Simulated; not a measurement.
## InN: response to strain

The reference is InN in the zinc blende structure (space group F-43m, No. 216; a = 5.049 Å). Axes: x, y, z lie along the cube axes.

Strains are applied to the cell and any free atomic positions relax; under biaxial strain the out-of-plane vector relaxes too; under stress the whole cell relaxes.

Levels (PAW): PBE (420 eV, no spin-orbit coupling); r2SCAN (500 eV, spin-orbit coupling left out).

The base cell above is that of PBE; each level relaxes its own structures.

Notes on the quantities. energy relative to the base: free energy F.

```tsv
case	energy relative to the base, PBE	energy relative to the base, r2SCAN
biaxial strain −0.74 %, plane normal [001], relaxed out of plane	+0.7 meV/atom	…
biaxial strain −3.74 %, plane normal [110], relaxed out of plane	+32 meV/atom	+34 meV/atom
biaxial strain +3.64 %, plane normal [111], relaxed out of plane	+31 meV/atom	+34 meV/atom
isotropic strain −1.30 %	+9.7 meV/atom	…
isotropic strain +4.40 %	+90 meV/atom	…
uniaxial stress, 3 GPa compression along z	+7.2 meV/atom	+7.0 meV/atom
strain tensor (xx, yy, zz, yz, xz, xy) = (−0.13, −2.02, +1.58, −0.37, −0.80, −0.19) %	+3.3 meV/atom	…
tensor shear ε_xz = +2.90 %	+13 meV/atom	+14 meV/atom
uniaxial stress, 0.5 GPa compression along z	+0.2 meV/atom	+0.2 meV/atom
tensor shear ε_xy = −0.77 %	+0.9 meV/atom	…
strain tensor (xx, yy, zz, yz, xz, xy) = (+0.25, +0.51, −0.16, −0.47, −0.78, −0.06) %	+1.6 meV/atom	+1.7 meV/atom
```

Question: What belongs in the blanks?

Answer: 
- biaxial strain −0.74 %, plane normal [001], relaxed out of plane, energy relative to the base, r2SCAN: +0.7 meV/atom
- isotropic strain −1.30 %, energy relative to the base, r2SCAN: +11 meV/atom
- isotropic strain +4.40 %, energy relative to the base, r2SCAN: +102 meV/atom
- strain tensor (xx, yy, zz, yz, xz, xy) = (−0.13, −2.02, +1.58, −0.37, −0.80, −0.19) %, energy relative to the base, r2SCAN: +3.3 meV/atom
- tensor shear ε_xy = −0.77 %, energy relative to the base, r2SCAN: +1.0 meV/atom

The two levels differ most at the isotropic strain of +4.40 %. Near ties aside, they put the cases in the same order.

PBE leaves even the unstrained crystal without a gap, though InN is a semiconductor; the mesh was chosen for an insulator and is coarse for a gapless crystal. Beyond what the load breaks, stability against distortions was not tested. The final runs are not spin-polarised. This is not the structure that InN has at room temperature and ambient pressure.
